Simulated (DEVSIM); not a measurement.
Structure: TiN/SiO2/n-Ge capacitor, at 250 K.

| layer (left to right) | material | thickness (nm) | Nd (cm⁻³) |
|---|---|---|---|
| 1 | SiO2 | 0.770 | - |
| 2 | Ge | 1800 | 1.1e17 |

Metal gate on the left, work function 4.7 eV. Fixed charge at the semiconductor interface -1.2e11 cm⁻² (in units of +e); no interface traps.

This is a model device: material constants are rounded textbook-type values typed into the input, and sizes, dopings and lifetimes were drawn at random. Values at 300 K; Nc and Nv go as T^1.5, mobilities as T to minus their exponent, the gap by Varshni's rule with the affinity fixed.

| parameter | SiO2 | Ge |
|---|---|---|
| gap (eV) | 9 | 0.664 |
| affinity (eV) | 0.9 | 4 |
| permittivity | 3.9 | 16 |
| Nc (cm⁻³) | - | 1.04e19 |
| Nv (cm⁻³) | - | 6e18 |
| Varshni α (eV/K) | - | 0.000477 |
| Varshni β (K) | - | 235 |

Model (solved in DEVSIM): 1D Poisson equation in equilibrium, Boltzmann statistics, complete ionisation; no quantum confinement or tunnelling. Metal contacts follow the ideal Schottky-Mott rule: no Fermi-level pinning, no interface dipoles.

**Question.** Tabulate band edges, carrier densities and field at 0.3 V on the gate.

**Answer.** Energies count from the Fermi level of the right contact; mesh points crowd at the junctions.

| x (μm) | Ec (eV) | Ev (eV) | n (cm⁻³) | p (cm⁻³) | field (V/cm) |
|---|---|---|---|---|---|
| 0.000 | 3.500 | -5.500 | < 1e2 | < 1e2 | -280000 |
| 0.0004266 | 3.488 | -5.512 | < 1e2 | < 1e2 | -280000 |
| 0.0009843 | 0.377 | -0.305 | 2.0e11 | 3.2e12 | -81000 |
| 0.002226 | 0.367 | -0.315 | 3.1e11 | 2.0e12 | -79000 |
| 0.005508 | 0.342 | -0.341 | 1.0e12 | 6.1e11 | -75000 |
| 0.01083 | 0.304 | -0.379 | 6.0e12 | 1.0e11 | -69000 |
| 0.02026 | 0.244 | -0.438 | 9.4e13 | 6.6e9 | -57000 |
| 0.04775 | 0.134 | -0.549 | 1.6e16 | 3.9e7 | -24000 |
| 0.09120 | 0.094 | -0.589 | 1.0e17 | 6200000 | -1600 |
| 0.1681 | 0.092 | -0.591 | 1.1e17 | 5700000 | ≈ 0 |
| 0.3202 | 0.092 | -0.591 | 1.1e17 | 5700000 | ≈ 0 |
| 0.7220 | 0.092 | -0.591 | 1.1e17 | 5700000 | ≈ 0 |
| 1.202 | 0.092 | -0.591 | 1.1e17 | 5700000 | ≈ 0 |
| 1.476 | 0.092 | -0.591 | 1.1e17 | 5700000 | ≈ 0 |
| 1.662 | 0.092 | -0.591 | 1.1e17 | 5700000 | ≈ 0 |
| 1.728 | 0.092 | -0.591 | 1.1e17 | 5700000 | ≈ 0 |
| 1.762 | 0.092 | -0.591 | 1.1e17 | 5700000 | ≈ 0 |
| 1.781 | 0.092 | -0.591 | 1.1e17 | 5700000 | ≈ 0 |
| 1.793 | 0.092 | -0.591 | 1.1e17 | 5700000 | ≈ 0 |
| 1.797 | 0.092 | -0.591 | 1.1e17 | 5700000 | ≈ 0 |
| 1.799 | 0.092 | -0.591 | 1.1e17 | 5700000 | ≈ 0 |
| 1.801 | 0.092 | -0.591 | 1.1e17 | 5700000 | ≈ 0 |
